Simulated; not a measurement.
By hand: adsorption energy of H on slab B, per atom

We look at the adsorption energy of H on slab B, per atom. Reaction: cell B + H (atom) → cell A. The sign is products less reactants.

A: a slab of SiC (3C, zinc blende, F-43m) cut along (110), 73 atoms, rectangular cell of 8.76 × 9.29 Å (81.4 Å²), symmetry Pm within 0.02 Å, 8.6 Å thick under 16 Å of vacuum, in-plane vectors held at the crystal's; planes from bottom to top: Si6C6 × 6 | H, its two faces unlike (dipole correction applied); added, foreign or displaced atoms, above the top plane: H bound to 1 C at 1.10 Å; against B it holds H more, on a cell with 12 atoms a plane. Spin state of A with PBE: no moments.

B: a slab of SiC (3C, zinc blende, F-43m) cut along (110), 72 atoms, rectangular cell of 8.76 × 9.29 Å (81.4 Å²), symmetry Pmn2₁ within 0.02 Å, 7.7 Å thick under 16 Å of vacuum, in-plane vectors held at the crystal's; planes from bottom to top: Si6C6 × 6; all atoms within 0.5 Å of the crystal's sites, so no reconstruction; spin state with PBE: run without spin.

An isolated H atom (doublet) in a box of 11 × 11 × 12 Å.

Method: PAW, neutral cells at 0 K with nuclei at rest, on structures from PBE. The program runs with its default PAW set. Larger cells are relaxed from a start prepared with the learned potential CHGNet, on a coarser mesh till forces fall under 0.03 eV/Å, which some starts already meet. A dispersion term (D3(BJ), or D4 for r2SCAN) was computed beside these levels and is taken off wherever the name lacks it. Space groups of crystals are read within 0.01 Å.

Total energies of the cells in eV, at zero smearing width. They compare only within one column; the weights balance every element.

```csv
cell,atoms,weight,PBE
A: SiC(110) slab with H,73,+1,-31925.48157
B: SiC(110) slab,72,−1,-31908.36681
H (atom),1,−1,-13.60340
```

PBE: (-31925.48157) − (-31908.36681) − (-13.60340) = -3.511 eV.

What follows from the PBE value: Per mole of the reaction as written, -3.511 eV × 96.485 = -338.8 kJ.
